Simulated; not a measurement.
Consider a 16-atom supercell of Mg in the hcp (Mg type) structure (space group P6_3/mmc, No. 194; a = 3.1731 Å, c = 5.1827 Å) at its relaxed geometry.

The values are results of r2SCAN, PAW, 500 eV (scalar-relativistic without spin-orbit coupling), not measurements.

Base values:

- Pressure: 0.0 GPa

Now apply this change: one Mg atom is added in an open site, starting 1.91 Å from the nearest host atom, atoms relaxed at fixed cell, starting from a slightly rattled geometry.

Predict the new pressure.

The pressure goes from zero to 4.1 GPa.

How does this affect the final site of the added atom?

The final site of the added atom comes out as 12 Mg at 2.80–3.65 Å. The relaxation also pushes a host atom far off its lattice site.

In so small a cell the defect repeats every few ångströms: this is a dense, ordered array of self-interstitials, not a dilute defect. The defect cell is not spin-polarised.
